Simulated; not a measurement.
## bcc W (0 0 1) on polar orthorhombic HfO2 (1 0 0), 2 La on Hf sites of the substrate and one O taken out at each interface (film strained to the substrate, started from cuts of the bulks and a machine-learned relaxation; slabs Hf16La4O46 and W30, which can lie off the formulas)

A periodic stack without vacuum, bcc W (0 0 1) on polar orthorhombic HfO2 (1 0 0), 2 La on Hf sites of the substrate and one O taken out at each interface (film strained to the substrate, started from cuts of the bulks and a machine-learned relaxation; slabs Hf16La4O46 and W30, which can lie off the formulas): substrate slab Hf16La4O46, film W30, surface cells [[-1, 1], [-1, -1]] and [[-2, 1], [-1, -2]], film strained by +0.7 and +1.3 %, outermost planes O/O and W/W as cut, which need not be the usual terminations and can put a slab off its formula.

The start was prepared with a machine-learned potential, and the result is one local minimum, with the in-plane cell held and forces under 0.04 eV/Å; the film can end far from its bulk form.

Computed with PBE (plane waves to 420 eV, PAW). No spin–orbit coupling; the runs are not spin-polarised. Its k-point mesh 4×4×1, Fermi–Dirac width 0.05 eV.

* **interface area**: 51.7 Å²
* **period**: 25.91 Å
* **heights between the nearest atoms of the two slabs at the two interfaces**: 0.33 and 0.25 Å
* **O–W contacts across the interfaces within 1.22 times the sum of covalent radii**: 20, mean 2.01 Å
* **La–W contacts across the interfaces within 1.22 times the sum of covalent radii**: 15, mean 3.91 Å
* **Hf–W contacts across the interfaces within 1.22 times the sum of covalent radii**: 10, mean 3.81 Å

```xyz
96
Lattice="7.1900 -0.0015 -0.1503 -0.0460 7.1908 -0.1006 0.0464 0.8261 25.9044" Properties=species:S:1:pos:R:3 pbc="T T T"
Hf     2.5814     7.2841     2.2406
Hf     4.8279     3.7773     2.4882
Hf     3.1436     5.6006     4.7676
Hf     6.6034     1.9416     4.7869
La     6.3165     7.1064     1.8687
La     1.1354     3.6115     2.2225
Hf     3.1215     2.0117     5.5791
Hf     6.7438     5.5564     5.4145
O     -0.4580     7.1884     4.4118
O      3.3484     3.5641     4.1337
O      5.5409     1.9226     2.9960
O      6.2878    -0.0780    -0.5638
O      2.0987     4.6028     0.3095
O      3.5836     2.9314     1.1184
O      1.5882     5.7615     3.0256
O      4.0893     7.4515     0.8069
O      6.9551     2.5108     0.3584
O      1.3779     0.0161     0.5227
O      6.0617     4.6845     1.0700
O      1.2159     1.4395     2.8243
O      4.2742     5.7309     2.9154
O      3.1044     7.6095     4.2425
O     -0.6648     4.0288     4.1365
Hf     1.4227     7.3447     8.3947
Hf     5.0100     3.6372     8.2677
Hf     3.3773     5.4755    10.4539
Hf     7.0442     2.1442    10.5157
Hf     4.9437     7.3214     7.6376
Hf     1.2966     3.7728     7.7240
Hf     3.4780     1.8187    11.3139
Hf     7.0703     5.5647    10.9402
O      0.0663     7.2861    10.0294
O      3.6587     3.4565     9.9979
O      1.7684     5.3555     8.8973
O      5.4855     1.7399     8.8821
O      5.1364     1.7193     6.0936
O      1.5377     5.2148     5.9723
O      3.2805     3.4305     7.1481
O     -0.2557     6.9628     7.2321
O      2.9674     7.7050     7.0489
O      6.5470     4.0129     6.8966
O      1.1560     2.3268     5.9341
O      4.7474     5.8699     5.9231
O      1.2124     2.1455     8.9216
O      4.6883     5.6390     8.7071
O      3.1031     7.4959     9.8539
O      6.6955     3.9856     9.5820
La     1.8508     6.6711    13.9682
La     5.3925     4.1301    13.5435
Hf     5.5522     7.7972    13.6209
Hf     1.4376     2.9621    13.6008
O     -0.3346     7.1462    15.4139
O      4.8260     2.2897    15.3227
O      3.3066     3.3749    12.8676
O      6.8455     2.1237    13.9230
O      5.4894     1.6843    11.7456
O      1.8623     5.6603    11.7526
O      6.8280     6.4734    12.8399
O      3.6390     7.7134    12.9170
O      7.2820     3.7938    12.0702
O      1.4864     1.6725    11.9251
O      5.0528     5.4045    11.4978
O      2.1040     1.7311    15.1650
O      4.3909     5.9334    14.9365
O      2.3850     6.7097    16.5358
O      8.1831     4.4286    14.9686
W      4.5630     0.8090    18.6684
W      6.0388     5.0587    18.6053
W      1.6888     6.5202    18.5428
W      3.0856     3.7097    18.5576
W      0.2637     2.1963    18.6658
W      4.1589     5.7916    16.8409
W      5.1241     2.9013    16.9975
W      0.8035     4.2059    17.0378
W      2.3519     1.6270    17.0644
W      6.5806    -0.0273    17.1426
W      4.6449     0.8221    21.7675
W      6.0628     5.1361    21.7341
W      1.7359     6.5667    21.7390
W      3.1893     3.7311    21.7335
W      0.3044     2.2401    21.8413
W      3.8662     5.8425    20.1255
W      5.3105     2.9556    20.1730
W      1.0012     4.3945    20.2377
W      2.4447     1.5278    20.1970
W      6.7485     7.2527    20.1118
W      4.4110     1.0111    24.9238
W      6.2228     4.7052    24.9967
W      1.9264     6.6868    24.8180
W      3.1770     3.9446    25.1127
W      0.6027     2.2258    24.9770
W      3.9647     5.8917    23.3123
W      5.3439     2.9818    23.2899
W      1.0419     4.4231    23.3623
W      2.5242     1.6396    23.2660
W      6.7773     7.2793    23.2817
```
